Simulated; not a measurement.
# Several settings converged on Nb₃Sn (A15 structure, lowered to Pmm2 by one displaced atom, 8 atoms in the cell)

```xyz
8
Lattice="5.3059 0.0000 0.0000 0.0000 5.3059 0.0000 0.0000 0.0000 5.3059" Properties=species:S:1:pos:R:3 pbc="T T T"
Nb     1.3765     0.0000     2.6529
Nb     2.6529     1.3265     0.0000
Nb     2.6529     3.9794     0.0000
Nb     3.9794     0.0000     2.6529
Nb     0.0000     2.6529     3.9794
Nb     0.0000     2.6529     1.3265
Sn     2.6529     2.6529     2.6529
Sn     0.0000     0.0000     0.0000
```

Base method: PBE (plane waves, PAW).

Base settings: basis.ecutwfc = 420 eV; kpoints.mp_grid.grid = 3 3 3; hamiltonian.xc = pbe; hamiltonian.pseudopotentials = {kind: paw} (the program's default PAW files); scf.occupations.method = fermi_dirac; scf.occupations.width = 0.1 eV.

The count of work is k-points × plane waves × bands × iterations; it is no time. Core times come from one kind of shared machine, to one figure; runs under 30 s give none.

**The k-point mesh**

The second cell is the first with its lattice scaled by 0.98.

Only quantities that move along the ladder and can be compared are tabulated.

| kpoints.mp_grid.grid | free energy less the last step's (meV/atom) | energy of the compressed cell less the first (meV/atom) | pressure (GPa) | largest difference of a force vector from the last step's (eV/Å) | count of work / last | core time / last (rough) |
|---|---|---|---|---|---|---|
| 1 1 1 | -1078.58 | -55.90 | -12.97 | 0.305 | 0.0062 | – |
| 3 3 3 | -19.59 | 47.10 | 1.31 | 0.110 | 0.037 | – |
| 4 4 4 | -2.19 | 44.48 | 1.10 | 0.052 | 0.12 | – |
| 6 6 6 | -1.69 | 46.23 | 1.29 | 0.011 | 0.30 | 0.2 |
| 8 8 8 | -0.49 | 46.82 | 1.36 | 0.002 | 0.58 | 0.3 |
| 9 9 9 | 0.21 | 46.89 | 1.38 | 0.001 | 0.58 | 0.5 |
| 11 11 11 | 0.00 | 46.85 | 1.37 | 0.000 | 1.0 | 1 |

Coarsest kpoints.mp_grid.grid that holds the pressure within 0.5 GPa of the last step, with all finer ones: 3 3 3, at 0.037 of the last step's count of work; the step before is off by 14 GPa.

Coarsest kpoints.mp_grid.grid that holds the forces within 0.01 eV/Å of the last step, with all finer ones: 8 8 8, at about 0.3 of the last step's time; the step before is off by 0.011 eV/Å.

Coarsest kpoints.mp_grid.grid that holds the free energy within 2 meV/atom of the last step, with all finer ones: 6 6 6, at 0.30 of the last step's count of work and about 0.2 of the last step's time; the step before is off by 2.2 meV/atom.

The energy difference between the two cells stays within 1 meV/atom of the last step's from 6 6 6 on, the total only from 8 8 8 on: on these meshes much of the error is common to both cells and cancels. At 4 4 4 it does not: the difference is off by as much as the total.

**The k-point mesh at a smearing width of 0.3 eV**

In this ladder: scf.occupations.width = 0.3 eV.

Only quantities that move along the ladder and can be compared are tabulated.

```csv
kpoints.mp_grid.grid,free energy less the last step's (meV/atom),pressure (GPa),largest difference of a force vector from the last step's (eV/Å),count of work / last,core time / last (rough)
2 2 2,101.37,3.77,0.051,0.013,–
4 4 4,1.10,2.10,0.006,0.045,–
6 6 6,-0.34,2.18,0.000,0.11,–
8 8 8,-0.06,2.21,0.000,0.21,0.2
12 12 12,0.00,2.22,0.000,0.57,0.8
15 15 15,0.00,2.22,0.000,1.0,1
```

Coarsest kpoints.mp_grid.grid that holds the forces within 0.01 eV/Å of the last step, with all finer ones: 4 4 4, at 0.045 of the last step's count of work; the step before is off by 0.051 eV/Å.

Coarsest kpoints.mp_grid.grid that holds the free energy within 2 meV/atom of the last step, with all finer ones: 4 4 4, at 0.045 of the last step's count of work; the step before is off by 100 meV/atom.

Coarsest kpoints.mp_grid.grid that holds the pressure within 0.2 GPa of the last step, with all finer ones: 4 4 4, at 0.045 of the last step's count of work; the step before is off by 1.6 GPa.

**The width of cold smearing**

In this ladder: kpoints.mp_grid.grid = 5 5 5; scf.occupations.method = cold.

Narrow widths need finer meshes than wide ones, so the last steps can hold mesh noise.

Only quantities that move along the ladder and can be compared are tabulated; pressure and forces are left out, as mesh noise rules them at narrow widths.

| scf.occupations.width | free energy less the last step's (meV/atom) |
|---|---|
| 1 eV | 4.47 |
| 0.5 eV | 0.47 |
| 0.3 eV | -0.39 |
| 0.1 eV | 0.00 |

The differences among the widths from 0.5 eV down are too small to rank on this mesh: in the first ladder, 4 4 4 and 6 6 6 are still off by about 2 meV/atom. So these rows set no widest safe width.

On the base run: the starting cell has typed, rounded lattice constants, without a prior relaxation at this level. Its lattice was rescaled by up to half a per cent. One atom was moved a little off its site on purpose. Spin polarisation is off. The program's pressure includes its estimate of the finite-basis (Pulay) stress. Without a gap this mesh is coarse (it stands for a supercell whose shortest vector is 16 Å).

Left out of this page: 2 runs of the series outside the window shown, repeating another row's setting, or not comparable.

Keys are those of the program.
